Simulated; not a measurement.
Consider MgTe in the wurtzite structure (space group P6_3mc, No. 186; a = 4.5609 Å, c = 7.4130 Å).

Levels (PAW): PBEsol (420 eV, without spin-orbit coupling); HSE06 (420 eV, scalar-relativistic without spin-orbit coupling).

The geometry is relaxed with PBEsol.

| Quantity | Value |
|---|---|
| PBEsol lowest conduction level above the VBM at special points | Γ 2.39 eV; M 3.08 eV; L 3.15 eV |

### Question
How does going to HSE06 change the lowest conduction level above the VBM at special points?

### Answer
The lowest conduction level above the VBM at special points goes from Γ 2.39 eV; M 3.08 eV; L 3.15 eV to Γ 3.37 eV; M 3.93 eV; L 4.02 eV.

Single points use the geometry relaxed with PBEsol. The levels and masses belong to the bands next to the band gap. No phonon test of stability was made.
